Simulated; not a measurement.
End structure of the (112) surface of silicon, 1 pair of surface atoms bonded, Cl on a one-bond Si at depth 0.0 Å, H on the other 5 dangling bonds (bottom of the slab: built like the top, H on every dangling bond, free):

```yaml
crystal:
  lattice:
    - [7.73575, 0.00000, 0.00000]
    - [0.00000, 9.47432, 0.00000]
    - [0.00000, 0.00000, 31.00000]
  atoms:
    - { symbol: Si, position: [0.09303, 0.00679, 0.31399] }
    - { symbol: Si, position: [0.40699, 0.00677, 0.31399] }
    - { symbol: Si, position: [0.00879, 0.24706, 0.31097] }
    - { symbol: Si, position: [0.49123, 0.24705, 0.31098] }
    - { symbol: Si, position: [0.25001, 0.34192, 0.34695] }
    - { symbol: Si, position: [0.75001, 0.32466, 0.34499] }
    - { symbol: Si, position: [0.25004, 0.58823, 0.34729] }
    - { symbol: Si, position: [0.75001, 0.57698, 0.34643] }
    - { symbol: Si, position: [0.50160, 0.66717, 0.38207] }
    - { symbol: Si, position: [0.99845, 0.66718, 0.38205] }
    - { symbol: Si, position: [0.49553, 0.91679, 0.38193] }
    - { symbol: Si, position: [0.00450, 0.91680, 0.38193] }
    - { symbol: Si, position: [0.75001, 0.00076, 0.41676] }
    - { symbol: Si, position: [0.25002, 0.99946, 0.41956] }
    - { symbol: Si, position: [0.75001, 0.24985, 0.41783] }
    - { symbol: Si, position: [0.25000, 0.25056, 0.41811] }
    - { symbol: Si, position: [0.99996, 0.33346, 0.45405] }
    - { symbol: Si, position: [0.50004, 0.33342, 0.45405] }
    - { symbol: Si, position: [0.99958, 0.58362, 0.45400] }
    - { symbol: Si, position: [0.50042, 0.58358, 0.45402] }
    - { symbol: Si, position: [0.25000, 0.66667, 0.49012] }
    - { symbol: Si, position: [0.75000, 0.66667, 0.49012] }
    - { symbol: Si, position: [0.25000, 0.91667, 0.49012] }
    - { symbol: Si, position: [0.75000, 0.91667, 0.49012] }
    - { symbol: Si, position: [0.49957, 0.99955, 0.52625] }
    - { symbol: Si, position: [0.00040, 0.99954, 0.52626] }
    - { symbol: Si, position: [0.49993, 0.24969, 0.52610] }
    - { symbol: Si, position: [0.00004, 0.24973, 0.52610] }
    - { symbol: Si, position: [0.74981, 0.33298, 0.56197] }
    - { symbol: Si, position: [0.25015, 0.33352, 0.56227] }
    - { symbol: Si, position: [0.75027, 0.58391, 0.56066] }
    - { symbol: Si, position: [0.24988, 0.58252, 0.56347] }
    - { symbol: Si, position: [0.99553, 0.66627, 0.59843] }
    - { symbol: Si, position: [0.50458, 0.66634, 0.59821] }
    - { symbol: Si, position: [0.00163, 0.91594, 0.59823] }
    - { symbol: Si, position: [0.49834, 0.91612, 0.59823] }
    - { symbol: Si, position: [0.24994, 0.00590, 0.63395] }
    - { symbol: Si, position: [0.75004, 0.99443, 0.63306] }
    - { symbol: Si, position: [0.24891, 0.25833, 0.63513] }
    - { symbol: Si, position: [0.75155, 0.24078, 0.63311] }
    - { symbol: Si, position: [0.50930, 0.33694, 0.66843] }
    - { symbol: Si, position: [0.99130, 0.33627, 0.66965] }
    - { symbol: Si, position: [0.59372, 0.57745, 0.66633] }
    - { symbol: Si, position: [0.90752, 0.57666, 0.66650] }
    - { symbol: H, position: [0.02654, 0.92179, 0.27657] }
    - { symbol: H, position: [0.47347, 0.92180, 0.27656] }
    - { symbol: H, position: [0.00883, 0.29841, 0.26504] }
    - { symbol: H, position: [0.49118, 0.29838, 0.26504] }
    - { symbol: H, position: [0.25010, 0.63838, 0.30121] }
    - { symbol: H, position: [0.74995, 0.63209, 0.30089] }
    - { symbol: H, position: [0.24951, 0.95081, 0.67944] }
    - { symbol: H, position: [0.75042, 0.94442, 0.67911] }
    - { symbol: Cl, position: [0.50561, 0.26621, 0.73272] }
    - { symbol: H, position: [0.99154, 0.28392, 0.71538] }
    - { symbol: H, position: [0.52459, 0.66045, 0.70382] }
    - { symbol: H, position: [0.97435, 0.66193, 0.70378] }
```

Set-up: 56 atoms, 14.6 Å thick at the start with caps and adatoms; mesh 4x3x1; 0.025 eV smearing; dipole correction on; 4 atoms held, the rest relaxed; no symmetry held; no spin, no spin-orbit, no U. In PBE it is, or lies within 0.01 eV a 1x1 cell of, the lowest of the 3 structures of its composition computed so far; larger cells were not tried.

Problem. What highest filled level below the top vacuum level does PBE give?

Solution. 5.22 eV

Problem. Estimate the gap of the slab on its k-mesh that PBE returns for this input.

Solution. 1.11 eV
